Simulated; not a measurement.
## zincblende AlN (F-43m), hydrostatic pressure: does the functional matter?

```cif
data_AlN
_chemical_formula_sum 'Al1 N1'
_space_group_name_H-M_alt 'P 1'
_space_group_IT_number 1
_cell_length_a 3.09553
_cell_length_b 3.09553
_cell_length_c 3.09553
_cell_angle_alpha 60.000
_cell_angle_beta 60.000
_cell_angle_gamma 60.000
loop_
_space_group_symop_operation_xyz
  'x, y, z'
loop_
_atom_site_label
_atom_site_type_symbol
_atom_site_fract_x
_atom_site_fract_y
_atom_site_fract_z
_atom_site_occupancy
Al1 Al 0.00000 0.00000 0.00000 1
N1 N 0.25000 0.25000 0.25000 1
```

The cells are shared (cell and atoms relaxed with PBEsol, then loaded; tension negative); 2 levels. SOC is spin-orbit coupling.

```json
[
 {"Level": "PBE+SOC", "gap at -13.50 GPa (eV)": "3.270", "gap unloaded (eV)": "3.317", "gap at 18.00 GPa (eV)": "3.353"},
 {"Level": "r2SCAN+SOC", "gap at -13.50 GPa (eV)": "3.861", "gap unloaded (eV)": "3.931", "gap at 18.00 GPa (eV)": "3.991"}
]
```

### Question
Compare the spread of the gaps with that of the shifts.

### Answer
Shifts from the unloaded gap: PBE+SOC -0.047 and 0.036 eV; r2SCAN+SOC -0.070 and 0.060 eV. The unloaded gaps spread over 0.614 eV and the shifts over 0.024 eV, so in eV the levels differ less on the shift, but relative to its size they differ more: r2SCAN+SOC gives clearly larger shifts than PBE+SOC at both loads. Adding the shifts of PBE+SOC to the unloaded gap of r2SCAN+SOC gives 3.884 and 3.967 eV, against 3.861 and 3.991 eV computed.

 Gaps are resolved to about 0.01 eV; the mean electron masses of the levels agree within half at each load. Every relaxation keeps the zincblende phase, so a transition, a distortion that breaks the symmetry or fracture can't show.

AlN (F-43m) is not the form stable at room temperature and pressure; it is a metastable, high-pressure, high- or low-temperature or hypothetical form.
